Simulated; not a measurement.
Consider K₂Te in the anti-fluorite structure (space group Fm-3m, No. 225; a = 8.091 Å). Axes: x, y, z lie along the cube axes.

Method: PBEsol (plane waves to 420 eV, PAW, no SOC).

Strains are applied to the cell and any free atomic positions relax; under biaxial strain the out-of-plane vector relaxes too.

One change was made to it. Results:

The band gap decreases by 0.108 eV to 2.06 eV; the smallest direct gap decreases by 0.12 eV to 2.11 eV.

Task: Name the change that was made.
A. biaxial strain −1.00 %, plane normal [001], relaxed out of plane
B. biaxial strain +1.50 %, plane normal [001], relaxed out of plane
C. biaxial strain +2.50 %, plane normal [001], relaxed out of plane
D. biaxial strain −0.50 %, plane normal [001], relaxed out of plane
E. biaxial strain −2.50 %, plane normal [001], relaxed out of plane

Result: C, biaxial strain +2.50 %, plane normal [001], relaxed out of plane. For comparison, the band gap in the other runs: biaxial strain +1.50 %, plane normal [001], relaxed out of plane gives 2.10 eV; biaxial strain −2.50 %, plane normal [001], relaxed out of plane gives 2.18 eV; biaxial strain −1.00 %, plane normal [001], relaxed out of plane gives 2.17 eV; biaxial strain −0.50 %, plane normal [001], relaxed out of plane gives 2.17 eV.

Spin-orbit coupling, missing from the scalar runs, can matter with Te. No phonon test of stability was made.

The program is a first-principles code.
